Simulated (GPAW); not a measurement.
Density of states of AlN (P6_3mc, 4 atoms in the cell).

```
CELL_PARAMETERS angstrom
      3.08100     0.00000     0.00000
     -1.54050     2.66822     0.00000
      0.00000     0.00000     5.03100
ATOMIC_POSITIONS crystal
  Al 0.33333 0.66667 0.00000
  Al 0.66667 0.33333 0.50000
  N  0.33333 0.66667 0.38200
  N  0.66667 0.33333 0.88200
```

Computed with PBE, GPAW PAW datasets PBE (gpaw-data 1.0.1) (plane waves; GPAW).

SCF settings: mode = pw; ecut = 900 eV; xc = PBE; kpts = 10 10 5; mesh shift (steps) = 0 0 0; occupations.name = methfessel-paxton; occupations.width = 0.1 eV; occupations.order = 1; nbands = -10; convergence.density = 1e-05 e/electron; convergence.energy = 1e-05 eV/electron; symmetry.symmorphic = false; symmetry.tolerance = 0.0005; maxiter = 150. Keys of the DOS step: dos_kpts = 15 15 8; dos_width = 0.1 eV.

The starting cell comes from a database of published, mostly measured structures (it also holds non-ambient and calculated ones), without a prior relaxation at this level. AlN is a wide-gap insulator; with this smearing the program's Fermi level lies at the top of the valence band, not in mid-gap, and the window ends before the conduction band.

Total DOS (both spins), as means of the tabulated values in each energy bin; the zero is the program's Fermi level or highest filled level, and the curve is cut to this window:

| E (eV) | states/eV/cell |
|---|---|
| -7.75 | 0.00 |
| -7.25 | 0.00 |
| -6.75 | 0.00 |
| -6.25 | 0.00 |
| -5.75 | 0.34 |
| -5.25 | 1.65 |
| -4.75 | 2.51 |
| -4.25 | 1.71 |
| -3.75 | 1.14 |
| -3.25 | 1.60 |
| -2.75 | 1.67 |
| -2.25 | 2.00 |
| -1.75 | 2.77 |
| -1.25 | 3.41 |
| -0.75 | 3.90 |
| -0.25 | 1.28 |
| 0.25 | 0.01 |
| 0.75 | 0.00 |

Around zero the curve holds about 0.1 states/eV/cell, which is the broadened edge of the filled valence band and no sign of a metal.
